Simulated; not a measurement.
(Al,Si)(P,Si) alloys, zinc blende start, 32-atom cells

Cells and atoms relaxed. Order is of the first mixed sublattice (0 random, negative unlike neighbours favoured); cell (5) is fully ordered on the Al/Si sublattice but only partly on the P/Si one, cell (4) was set up to cluster, but its first shell comes out random. Sheared cells and those that changed their type are left out. Enthalpies are against end members in the zinc blende type.

Method: PBE (plane waves to 420 eV, PAW). Scalar-relativistic, without spin–orbit coupling; PBE gaps are too small against experiment. Gaps are read on a 3×3×3 k-mesh, which can miss the band edges and so make them too large for PBE.

```tsv
site fractions	space group	order in the first shell	volume (Å³/atom)	mixing enthalpy (meV a site of the first mixed sublattice)	PBE gap (eV)
(1) Al 0.125, Si 0.875, P 0.125, Si 0.875	P1	-0.05	20.61	147	0.48
(2) Al 0.250, Si 0.750, P 0.250, Si 0.750	P1	-0.06	…	…	0.19
(3) Al 0.500, Si 0.500, P 0.500, Si 0.500	P1	-0.08	20.94	431	0.35
(4) Al 0.500, Si 0.500, P 0.500, Si 0.500	P1	0.00	20.95	517	0.09
(5) Al 0.500, Si 0.500, P 0.500, Si 0.500	P1	-0.33	20.89	408	0.11
(6) Al 0.500, Si 0.500, P 0.500, Si 0.500	P1	-0.12	20.88	308	0.51
(7) Al 0.750, Si 0.250, P 0.750, Si 0.250	P1	-0.06	20.94	239	0.67
```

Q: What belongs in the gaps?

A: 
- (2) Al 0.250, Si 0.750, P 0.250, Si 0.750, mixing enthalpy (meV a site of the first mixed sublattice): 303
- (2) Al 0.250, Si 0.750, P 0.250, Si 0.750, volume (Å³/atom): 20.75
